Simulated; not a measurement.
Structures of equal composition on the (111) surface of germanium: B on one of 1 atoms of the third shell, Cl on every dangling bond; B on one of 1 atoms under the surface, Cl on every dangling bond. The slabs share one bottom face, and each structure is named by its start. These are constructed structures in small cells; real faces may alloy, dewet or reconstruct in larger ones, and not all known structures of the face are among them. Slabs of about 15 Å with all that they carry, Fermi-Dirac smearing of 0.025 eV. Bottom of the slabs: built like the top, H on every dangling bond, free. Relaxed from the named starts with such symmetry as they have, on meshes of like density; energies extrapolated to zero smearing; no spin-orbit coupling, no U. Spin-polarised runs, if any, are marked in brackets, and their order is one that fits the cell; the others ran without spin.

Calculation: PBE (plane waves to 420 eV, PAW).

Order them by energy per 1x1 cell (lowest first) at the level PBE.

B on one of 1 atoms of the third shell, Cl on every dangling bond (0.000 eV [spin start, no net moment], no gap over 0.04 eV on the mesh), B on one of 1 atoms under the surface, Cl on every dangling bond (0.027 eV [spin start, no net moment], no gap over 0.04 eV on the mesh)
